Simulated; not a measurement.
Cell and atoms of alpha cristobalite, Nb interstitial: The frame is taken from a snapshot of dynamics held at 1250 K (mean kinetic temperature of the stretch 1200 K), run with the CHGNet potential and a short-range wall. The name is that of the starting crystal, which the dynamics can distort; the cell is held at a set size, which can lie a per cent or two off the relaxed lattice, and any defect was built in by hand and is neutral. The stretch lasted under a few ps.

```yaml
crystal:
  lattice:
    - [10.11598, 0.00000, 0.00000]
    - [0.00000, 10.11598, 0.00000]
    - [0.00000, 0.00000, 7.06381]
  atoms:
    - { symbol: Si, position: [0.35592, 0.09827, 0.72751] }
    - { symbol: Si, position: [0.11858, 0.36211, 0.21546] }
    - { symbol: Si, position: [0.36743, 0.37399, 0.52193] }
    - { symbol: Si, position: [0.10634, 0.09689, 0.96485] }
    - { symbol: O, position: [0.20292, 0.06845, 0.76617] }
    - { symbol: O, position: [0.37256, 0.24594, 0.65232] }
    - { symbol: O, position: [0.23680, 0.37054, 0.38166] }
    - { symbol: O, position: [0.31561, 0.51440, 0.65950] }
    - { symbol: O, position: [0.15154, 0.98310, 0.10454] }
    - { symbol: O, position: [0.94224, 0.11225, 0.93001] }
    - { symbol: O, position: [0.16760, 0.23581, 0.07971] }
    - { symbol: O, position: [0.47285, 0.45989, 0.41355] }
    - { symbol: Si, position: [0.39840, 0.62464, 0.78897] }
    - { symbol: Si, position: [0.10568, 0.87579, 0.26890] }
    - { symbol: Si, position: [0.38232, 0.85660, 0.47076] }
    - { symbol: Si, position: [0.16614, 0.63727, 0.99791] }
    - { symbol: O, position: [0.32333, 0.65561, 0.98566] }
    - { symbol: O, position: [0.37152, 0.74848, 0.65179] }
    - { symbol: O, position: [0.22859, 0.83049, 0.37998] }
    - { symbol: O, position: [0.39960, 0.00639, 0.54167] }
    - { symbol: O, position: [0.15833, 0.49035, 0.06372] }
    - { symbol: O, position: [0.08219, 0.67633, 0.81198] }
    - { symbol: O, position: [0.06784, 0.76139, 0.10829] }
    - { symbol: O, position: [0.46817, 0.80117, 0.27743] }
    - { symbol: Si, position: [0.82544, 0.16068, 0.76266] }
    - { symbol: Si, position: [0.62039, 0.39346, 0.29700] }
    - { symbol: Si, position: [0.88096, 0.42809, 0.51324] }
    - { symbol: Si, position: [0.58328, 0.14240, 0.04681] }
    - { symbol: O, position: [0.69222, 0.18220, 0.87341] }
    - { symbol: O, position: [0.90911, 0.29897, 0.65609] }
    - { symbol: O, position: [0.72891, 0.43052, 0.45596] }
    - { symbol: O, position: [0.93853, 0.58454, 0.56670] }
    - { symbol: O, position: [0.63310, 0.00539, 0.13893] }
    - { symbol: O, position: [0.44887, 0.08908, 0.92960] }
    - { symbol: O, position: [0.57851, 0.24843, 0.20994] }
    - { symbol: O, position: [0.98172, 0.39971, 0.33091] }
    - { symbol: Si, position: [0.92293, 0.66775, 0.76207] }
    - { symbol: Si, position: [0.60716, 0.85340, 0.22285] }
    - { symbol: Si, position: [0.85993, 0.89494, 0.51642] }
    - { symbol: Si, position: [0.64731, 0.60074, 0.94301] }
    - { symbol: O, position: [0.80961, 0.57567, 0.87876] }
    - { symbol: O, position: [0.89668, 0.81732, 0.70820] }
    - { symbol: O, position: [0.74213, 0.83205, 0.37663] }
    - { symbol: O, position: [0.80053, 0.03874, 0.59699] }
    - { symbol: O, position: [0.63482, 0.47832, 0.10890] }
    - { symbol: O, position: [0.55894, 0.56050, 0.77365] }
    - { symbol: O, position: [0.63994, 0.74859, 0.01969] }
    - { symbol: O, position: [0.00210, 0.93070, 0.40768] }
    - { symbol: Nb, position: [0.14666, 0.58702, 0.53628] }
```

Level of theory: PBE, scalar-relativistic without spin-orbit coupling (plane waves to 420 eV, PAW). Sampling: a 2×2×3 Γ-centred mesh; Fermi-Dirac width 0.02 eV; collinear spin, started from a total moment of 1 μB (at the end a net moment of 3.9 μB).

### Question
What static pressure (without the ions' kinetic part) does the frame have on this sampling and cutoff?

### Answer
-0.33 GPa

### Question
What forces act on the atoms?

### Answer

```json
[
 {"atom": "Si1", "Fx": "1.35", "Fy": "-0.70", "Fz": "1.57"},
 {"atom": "Si2", "Fx": "1.89", "Fy": "1.00", "Fz": "-1.01"},
 {"atom": "Si3", "Fx": "-2.76", "Fy": "1.99", "Fz": "0.50"},
 {"atom": "Si4", "Fx": "0.24", "Fy": "1.75", "Fz": "-0.49"},
 {"atom": "O5", "Fx": "-1.91", "Fy": "0.38", "Fz": "1.63"},
 {"atom": "O6", "Fx": "0.82", "Fy": "1.43", "Fz": "-0.52"},
 {"atom": "O7", "Fx": "-0.77", "Fy": "-0.06", "Fz": "-0.10"},
 {"atom": "O8", "Fx": "1.71", "Fy": "-2.46", "Fz": "1.15"},
 {"atom": "O9", "Fx": "-0.20", "Fy": "0.19", "Fz": "0.99"},
 {"atom": "O10", "Fx": "0.67", "Fy": "0.19", "Fz": "-1.24"},
 {"atom": "O11", "Fx": "-2.01", "Fy": "-0.20", "Fz": "-0.06"},
 {"atom": "O12", "Fx": "4.20", "Fy": "-1.72", "Fz": "-2.13"},
 {"atom": "Si13", "Fx": "1.42", "Fy": "-1.19", "Fz": "-2.24"},
 {"atom": "Si14", "Fx": "0.30", "Fy": "-1.06", "Fz": "-5.02"},
 {"atom": "Si15", "Fx": "-2.59", "Fy": "-2.58", "Fz": "-0.51"},
 {"atom": "Si16", "Fx": "-2.69", "Fy": "3.05", "Fz": "3.23"},
 {"atom": "O17", "Fx": "1.49", "Fy": "0.67", "Fz": "-0.23"},
 {"atom": "O18", "Fx": "1.31", "Fy": "2.36", "Fz": "-1.18"},
 {"atom": "O19", "Fx": "4.35", "Fy": "-0.18", "Fz": "2.47"},
 {"atom": "O20", "Fx": "0.59", "Fy": "0.20", "Fz": "0.55"},
 {"atom": "O21", "Fx": "-1.60", "Fy": "-3.01", "Fz": "1.64"},
 {"atom": "O22", "Fx": "0.07", "Fy": "-1.00", "Fz": "-1.77"},
 {"atom": "O23", "Fx": "1.08", "Fy": "-2.11", "Fz": "1.10"},
 {"atom": "O24", "Fx": "-2.30", "Fy": "0.39", "Fz": "2.78"},
 {"atom": "Si25", "Fx": "3.73", "Fy": "-0.78", "Fz": "-1.55"},
 {"atom": "Si26", "Fx": "-3.28", "Fy": "1.74", "Fz": "0.16"},
 {"atom": "Si27", "Fx": "2.84", "Fy": "-1.35", "Fz": "0.55"},
 {"atom": "Si28", "Fx": "0.07", "Fy": "-2.21", "Fz": "-3.26"},
 {"atom": "O29", "Fx": "-1.64", "Fy": "0.68", "Fz": "1.29"},
 {"atom": "O30", "Fx": "-1.86", "Fy": "-0.78", "Fz": "0.73"},
 {"atom": "O31", "Fx": "-0.56", "Fy": "-0.30", "Fz": "-0.32"},
 {"atom": "O32", "Fx": "-2.51", "Fy": "-1.82", "Fz": "-1.47"},
 {"atom": "O33", "Fx": "-0.09", "Fy": "-1.84", "Fz": "1.20"},
 {"atom": "O34", "Fx": "-0.62", "Fy": "0.74", "Fz": "-1.15"},
 {"atom": "O35", "Fx": "-0.04", "Fy": "1.00", "Fz": "1.70"},
 {"atom": "O36", "Fx": "-0.05", "Fy": "-0.80", "Fz": "-1.22"},
 {"atom": "Si37", "Fx": "-1.63", "Fy": "-1.22", "Fz": "1.75"},
 {"atom": "Si38", "Fx": "6.22", "Fy": "0.37", "Fz": "-2.80"},
 {"atom": "Si39", "Fx": "-1.13", "Fy": "2.44", "Fz": "-1.08"},
 {"atom": "Si40", "Fx": "4.77", "Fy": "-1.42", "Fz": "3.85"},
 {"atom": "O41", "Fx": "0.46", "Fy": "1.60", "Fz": "-0.58"},
 {"atom": "O42", "Fx": "-1.02", "Fy": "0.41", "Fz": "0.18"},
 {"atom": "O43", "Fx": "-0.89", "Fy": "0.08", "Fz": "-0.36"},
 {"atom": "O44", "Fx": "0.58", "Fy": "1.15", "Fz": "0.92"},
 {"atom": "O45", "Fx": "0.24", "Fy": "1.88", "Fz": "-1.34"},
 {"atom": "O46", "Fx": "-4.04", "Fy": "0.73", "Fz": "-1.44"},
 {"atom": "O47", "Fx": "-0.78", "Fy": "1.97", "Fz": "2.10"},
 {"atom": "O48", "Fx": "-3.63", "Fy": "0.77", "Fz": "1.86"},
 {"atom": "Nb49", "Fx": "0.22", "Fy": "-0.39", "Fz": "-0.83"}
]
```
(forces in eV/Å)
